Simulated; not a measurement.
AlB2-type AlB₂ was calculated with PBE (plane waves, PAW).

Settings: plane-wave cutoff 520 eV, 24×24×18 k mesh (along the axes of the cell as run), Fermi–Dirac smearing 0.05 eV, scalar-relativistic PAW data made under PBE.

Equation-of-state points:

| V (Å³/atom) | E − E_lowest (meV/atom) |
|---|---|
| 8.248 | 8.17 |
| 8.420 | 1.97 |
| 8.592 | 0.00 |
| 8.763 | 1.85 |
| 8.935 | 7.15 |

Q: Estimate the bulk modulus and its pressure derivative from these points.

A: V0 = 8.591 Å³/atom, B0 = 178 GPa, B′ = 4.0 (fit to the energies at full precision).

Shape and atoms are relaxed at each volume.

Measured, for comparison: bulk modulus 170 ± 1 GPa (300 K, not corrected to a static lattice, Al-deficient sample, Al0.89B2; as tabulated in Loa et al. (2002), arXiv:cond-mat/0206051). Computed less measured: bulk modulus +4.7 %. A static lattice is as a rule a little smaller and stiffer than an uncorrected measurement, which can account for part of this in the bulk modulus.

Static lattice: no zero-point or thermal effects.
